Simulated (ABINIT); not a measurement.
## A self-consistent single point of Zr3Sn (Pm-3n, 8 atoms in the cell) with ABINIT

Level of theory: LDA (PW92), norm-conserving pseudopotentials (PseudoDojo nc-sr-04 LDA standard) (plane waves; ABINIT).

This input was run:

```
# Zr3Sn, PseudoDojo nc-sr-04 LDA standard
pp_dirpath "./"
pseudos "Zr.upf, Sn.upf"
acell 3*1.0 Angstrom
rprim
         5.5767140000    0.0000000000    0.0000000000
         0.0000000000    5.5767140000    0.0000000000
         0.0000000000    0.0000000000    5.5767140000
natom 8
ntypat 2
znucl 40 50
typat 1 1 1 1 1 1 2 2
xcart
         2.7883570000    1.3941785000    0.0000000000
         2.7883570000    4.1825355000    0.0000000000
         1.3941785000    0.0000000000    2.7883570000
         4.1825355000    0.0000000000    2.7883570000
         0.0000000000    2.7883570000    1.3941785000
         0.0000000000    2.7883570000    4.1825355000
         2.7883570000    2.7883570000    2.7883570000
         0.0000000000    0.0000000000    0.0000000000
      Angstrom
ecut 72 Ry
ixc 7
occopt 3
tsmear 0.1 eV
nband 63
kptopt 1
ngkpt 5 5 5
nshiftk 1
shiftk 0 0 0
nstep 80
tolvrs 1.0e-11
prtwf 0
prtden 0
```

Output (repeated stretches shortened):

```
 Symmetries : space group Pm -3 n (#223); Bravais cP (primitive cubic)

 -outvars: echo values of preprocessed input variables --------
            acell      1.8897261329E+00  1.8897261329E+00  1.8897261329E+00 Bohr
             ecut      3.60000000E+01 Hartree
              ixc           7
         kptrlatt        5    0    0      0    5    0      0    0    5
          kptrlen      5.26923109E+01
            natom           8
            nband          63
            ngfft          60      60      60
             nkpt          10
            nstep          80
             nsym          48
           ntypat           2
           occopt           3
            rprim      5.5767140000E+00  0.0000000000E+00  0.0000000000E+00
                       0.0000000000E+00  5.5767140000E+00  0.0000000000E+00
                       0.0000000000E+00  0.0000000000E+00  5.5767140000E+00
          spgroup         223
           tolvrs      1.00000000E-11
           tsmear      3.67493254E-03 Hartree
            typat      1  1  1  1  1  1  2  2
             xred      5.0000000000E-01  2.5000000000E-01  0.0000000000E+00
                       5.0000000000E-01  7.5000000000E-01  0.0000000000E+00
                       2.5000000000E-01  0.0000000000E+00  5.0000000000E-01
                       7.5000000000E-01  0.0000000000E+00  5.0000000000E-01
                       0.0000000000E+00  5.0000000000E-01  2.5000000000E-01
                       0.0000000000E+00  5.0000000000E-01  7.5000000000E-01
                       5.0000000000E-01  5.0000000000E-01  5.0000000000E-01
                       0.0000000000E+00  0.0000000000E+00  0.0000000000E+00
            znucl       40.00000   50.00000

== DATASET  1 ==================================================================

 Exchange-correlation functional for the present dataset will be:
  LDA: Perdew-Wang 92 LSD fit to Ceperley-Alder data - ixc=7
 Citation for XC functional:
  J.P.Perdew and Y.Wang, PRB 45, 13244 (1992)

 Real(R)+Recip(G) space primitive vectors, cartesian coordinates (Bohr,Bohr^-1):
 R(1)= 10.5384622  0.0000000  0.0000000  G(1)=  0.0948905  0.0000000  0.0000000
 R(2)=  0.0000000 10.5384622  0.0000000  G(2)=  0.0000000  0.0948905  0.0000000
 R(3)=  0.0000000  0.0000000 10.5384622  G(3)=  0.0000000  0.0000000  0.0948905
 Unit cell volume ucvol=  1.1703930E+03 bohr^3
 Angles (23,13,12)=  9.00000000E+01  9.00000000E+01  9.00000000E+01 degrees

 getcut: wavevector=  0.0000  0.0000  0.0000  ngfft=  60  60  60
         ecut(hartree)=     36.000   => boxcut(ratio)=   2.10794

12 -1012 2 -1 1584                            pspcod,pspxc,lmax,lloc,mmax
     nproj     2     2     2

12 -1012 2 -1 1608                            pspcod,pspxc,lmax,lloc,mmax
     nproj     2     2     2

   1.78212469E+04                                ecore*ucvol(ha*bohr**3)

_setup2: Arith. and geom. avg. npw (full set) are   12069.784   12069.774

--- !BeginCycle
solver: {iscf: 7, nstep: 80, nline: 4, wfoptalg: 0, }
tolerances: {tolvrs: 1.00E-11, }
...

     iter   Etot(hartree)      deltaE(h)  residm     vres2
 ETOT  1  -460.72631291420    -4.607E+02 3.415E-01 1.600E+02
 ETOT  2  -461.39323190948    -6.669E-01 8.321E-03 2.558E+00
 ETOT  3  -461.39461584399    -1.384E-03 4.870E-03 2.169E-01
 ETOT  4  -461.39474579797    -1.300E-04 4.124E-03 1.917E-03
 ETOT  5  -461.39475365542    -7.857E-06 1.602E-03 8.318E-04
 ETOT  6  -461.39475458494    -9.295E-07 1.640E-03 9.610E-06
 ETOT  7  -461.39475467575    -9.080E-08 1.172E-03 2.446E-06
 ETOT  8  -461.39475468673    -1.099E-08 5.931E-04 3.985E-09
 ETOT  9  -461.39475468800    -1.272E-09 5.166E-04 1.159E-08
 ETOT 10  -461.39475468816    -1.582E-10 5.252E-04 6.115E-10
 ETOT 11  -461.39475468819    -2.979E-11 3.056E-04 3.994E-12

 At SCF step   11       vres2   =  3.99E-12 < tolvrs=  1.00E-11 =>converged.

 Cartesian components of stress tensor (hartree/bohr^3)
  sigma(1 1)=  1.13426911E-04  sigma(3 2)=  0.00000000E+00
  sigma(2 2)=  1.13426911E-04  sigma(3 1)=  0.00000000E+00
  sigma(3 3)=  1.13426911E-04  sigma(2 1)=  0.00000000E+00

 ----iterations are completed or convergence reached----

 reduced coordinates (array xred) for    8 atoms
       0.500000000000      0.250000000000      0.000000000000
       0.500000000000      0.750000000000      0.000000000000
       0.250000000000      0.000000000000      0.500000000000
       0.750000000000      0.000000000000      0.500000000000
       0.000000000000      0.500000000000      0.250000000000
       0.000000000000      0.500000000000      0.750000000000
       0.500000000000      0.500000000000      0.500000000000
       0.000000000000      0.000000000000      0.000000000000
 cartesian forces (eV/Angstrom) at end:
    1     -0.00000000000000     0.00000000000000     0.00000000000000
    2      0.00000000000000    -0.00000000000000    -0.00000000000000
    3      0.00000000000000     0.00000000000000    -0.00000000000000
    4     -0.00000000000000    -0.00000000000000     0.00000000000000
    5      0.00000000000000    -0.00000000000000    -0.00000000000000
    6     -0.00000000000000     0.00000000000000    -0.00000000000000
    7      0.00000000000000     0.00000000000000     0.00000000000000
    8      0.00000000000000     0.00000000000000     0.00000000000000
 frms,max,avg= 2.6569608E-29 8.6607441E-29   0.000E+00  0.000E+00  0.000E+00 e/A
 length scales=  1.889726132886  1.889726132886  1.889726132886 bohr
              =  1.000000000000  1.000000000000  1.000000000000 angstroms
 Fermi (or HOMO) energy (hartree) =   0.38867   Average Vxc (hartree)=  -0.43892
 Eigenvalues (hartree) for nkpt=  10  k points:
 kpt#   1, nband= 63, wtk=  0.00800, kpt=  0.0000  0.0000  0.0000 (reduced coord)
  -1.39409   -1.39164   -1.39164   -1.38432   -1.38432   -1.38432   -0.61794   -0.61794
  -0.61258   -0.59525   -0.59525   -0.59525   -0.58265   -0.58265   -0.58265   -0.58167
  -0.58167   -0.58167   -0.57852   -0.57852   -0.57852   -0.55591   -0.55591   -0.55591
  -0.38139   -0.38139   -0.38095   -0.38095   -0.38024   -0.38024   -0.38024   -0.38021
  -0.38021   -0.38021    0.06098    0.10608    0.27328    0.27328    0.27328    0.28673
   0.28673    0.28673    0.30899    0.30899    0.32984    0.33632    0.33632    0.33632
   0.36159    0.38586    0.38586    0.38586    0.40717    0.40717    0.44209    0.50072
   0.50072    0.50074    0.52123    0.52127    0.53935    0.54088    0.55287
      occupation numbers for kpt#   1
   2.00000    2.00000    2.00000    2.00000    2.00000    2.00000    2.00000    2.00000
   2.00000    2.00000    2.00000    2.00000    2.00000    2.00000    2.00000    2.00000
   2.00000    2.00000    2.00000    2.00000    2.00000    2.00000    2.00000    2.00000
   2.00000    2.00000    2.00000    2.00000    2.00000    2.00000    2.00000    2.00000
   2.00000    2.00000    2.00000    2.00000    2.00000    2.00000    2.00000    2.00000
   2.00000    2.00000    2.00000    2.00000    2.00000    2.00000    2.00000    2.00000
   1.99874    1.36417    1.36417    1.36417    0.01292    0.01292    0.00000    0.00000
   0.00000    0.00000    0.00000    0.00000    0.00000    0.00000    0.00000
 prteigrs : prtvol=0 or 1, do not print more k-points.

--- !EnergyTerms
comment             : Components of total free energy in Hartree
kinetic             :  1.80645339950856E+02
hartree             :  6.97013473392371E+01
xc                  : -1.03570116999263E+02
Ewald energy        : -3.42641264878897E+02
psp_core            :  1.52267200578132E+01
local_psp           : -2.67746912733744E+02
non_local_psp       : -1.29974946458064E+01
internal            : -4.61382381909805E+02
'-kT*entropy'       : -1.23727783875953E-02
total_energy        : -4.61394754688192E+02
total_energy_eV     : -1.25551897808109E+04
band_energy         : -3.59794580985995E+01
...

-Cartesian components of stress tensor (GPa)         [Pressure= -3.3371E+00 GPa]
- sigma(1 1)=  3.33713438E+00  sigma(3 2)=  0.00000000E+00
- sigma(2 2)=  3.33713438E+00  sigma(3 1)=  0.00000000E+00
- sigma(3 3)=  3.33713438E+00  sigma(2 1)=  0.00000000E+00

 Calculation completed.
```

The run converged in 11 iterations.

The starting cell comes from a database of computed structures (which also holds hypothetical and non-ambient phases and stackings), without a prior relaxation at this level. Its lattice was rescaled by a random factor within 2.5 % of one. With a pressure of about -3 GPa the cell is away from its equilibrium volume at this level.

Cost on one core of a shared machine: roughly 10 min.
